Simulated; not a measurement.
Phonon-limited resistivity of YIn$_{3}$ (Pm-3m) against temperature in μΩ·cm, PBEsol, DFPT electron-phonon coupling, linearised Boltzmann equation, harmonic crystal at a fixed cell.

```csv
T,ρ
50 K,1.09
77 K,?
100 K,?
150 K,6.1
200 K,8.4
250 K,?
273 K,11.5
300 K,12.6
```

Q: What belongs in the gaps?

A: 
- 77 K, ρ: 2.5
- 100 K, ρ: 3.7
- 250 K, ρ: 10.5

A metal at this level (no band gap). Only scattering by harmonic phonons is included (no impurities, grain boundaries, electron-electron scattering or thermal expansion). Spin-orbit coupling is left out. Halving the electron mesh (20x20x20) moves the resistivity by up to 15 %. Smearing 0.20 eV; phonons on a 3x3x3 q mesh, which this run doesn't test and which matters most at low temperature.

Formula and space group known from diffraction (Crystallography Open Database), not checked to be the room-temperature form: YIn3 (Pm-3m).
